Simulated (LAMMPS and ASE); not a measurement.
Interatomic potentials scored against PBE on 6 thermal frames of Pd (fcc), 32 atoms, from CHGNet MD at 300 K and 0 GPa (started from the crystal; by its diffusion the run was solid).

Reference: DFT, PBE, plane waves, the unnamed code's default PAW set, run with the unnamed code at one k-point, whose own sampling error enters the misses (most for metals); rms force 0.51 eV/Å, static pressure -1.4 GPa, which carries the basis error of a finite cutoff. Potentials ran in LAMMPS and ASE. The frames were drawn by CHGNet 0.3.0, so they sample its thermal displacements, not those of PBE. The MPtrj networks were trained on PBE and PBE+U, and their training set holds relaxations of crystals, many of these compositions among them. Potentials trained on another functional, or fitted to measurement, also carry the gap between that and the reference.

- EMT: effective-medium theory as shipped with ASE
- fitted Lennard-Jones: Lennard-Jones 12-6 pair potential, with sigma and epsilon fitted to these very forces
- SevenNet-l3i5: SevenNet-l3i5, trained on MPtrj
- CHGNet r2SCAN: CHGNet transfer-learned on r2SCAN data
- EAM-type universal-3 set of Foiles, Baskes and Daw: classical MD, LAMMPS pair style eam, the elements' _u3.eam files (universal-3 set of Foiles, Baskes and Daw)
- MEAM library.meam-Pd: classical MD, LAMMPS pair style meam, file library.meam (library.meam-Pd)
- CHGNet 0.3.0: CHGNet 0.3.0, trained on MPtrj (PBE and PBE+U)
- SevenNet-0: SevenNet-0, trained on MPtrj

```csv
potential,force RMSE (eV/Å),RMSE over rms force,force correlation,relative energy RMSE (meV/atom),static pressure miss (GPa)
EMT,0.21,0.42,0.98,2.0,-6.9
fitted Lennard-Jones,0.095,0.19,0.98,1.2,+11.6
SevenNet-l3i5,0.095,0.19,0.98,0.88,+0.8
CHGNet r2SCAN,0.41,0.82,0.83,3.2,-4.4
"EAM-type universal-3 set of Foiles, Baskes and Daw",0.19,0.38,___,1.5,-8.2
MEAM library.meam-Pd,0.58,1.15,0.87,7.2,___
CHGNet 0.3.0,0.20,0.39,0.97,1.5,+1.0
SevenNet-0,0.17,0.34,0.98,1.5,+0.8
```

Q: Fill in the missing entries.

A: 
- EAM-type universal-3 set of Foiles, Baskes and Daw, force correlation: 0.98
- MEAM library.meam-Pd, static pressure miss (GPa): -8.4
